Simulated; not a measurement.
Ru on the Ta site (Ru_Ta) in epsilon TaN

All values below come from PBE, PAW (plane waves to 420 eV). Cell: 72 sites, 2×2×3 repeats of a cell of 6 atoms; final energies on a 4×4×4 Γ-centred mesh. The relaxation kept the symmetry of the starting site. Site at the start: the Ta(1) site. Finite-size and sampling errors can reach tenths of an eV here.  Spin–orbit coupling is left out, which matters for these heavy elements. Each state is the lowest found from its start.

Formation energies E_f are those of the neutral cell. Chemical conditions: Ta-richest allowed (Δμ(Ta) = -0.41 eV, Δμ(Ru) = -0.20 eV, bounded by Ta2N (P-31m), TaRu (P4/mmm); only phases computed here count, gases as isolated molecules at 0 K). Reference phases: Ru: hcp Ru, Ta: bcc Ta.

```json
[
 {"charge": "0", "moment (μB)": "quenched", "point group": "D3h", "largest move off a lattice site (Å)": "0.05", "E_f, Ta-richest allowed (eV)": "3.35", "above the lowest spin state (eV)": "0.00"},
 {"charge": "0", "moment (μB)": "quenched", "point group": "D3h", "largest move off a lattice site (Å)": "0.05", "E_f, Ta-richest allowed (eV)": "3.35", "above the lowest spin state (eV)": "0.00"}
]
```

Point groups are those of the whole cell at tolerances of 0.03 and 0.1 Å ("near" where only the looser one holds); none is given for unsettled states.

Starting moments that weren't kept: charge 0 began with 5 μB and ended with 0.0; charge 0 began with 1 μB and ended with 0.0.

Flagged in the runs: a host that isn't quite at rest in this cell.

All states together cost roughly 4 core-hours.
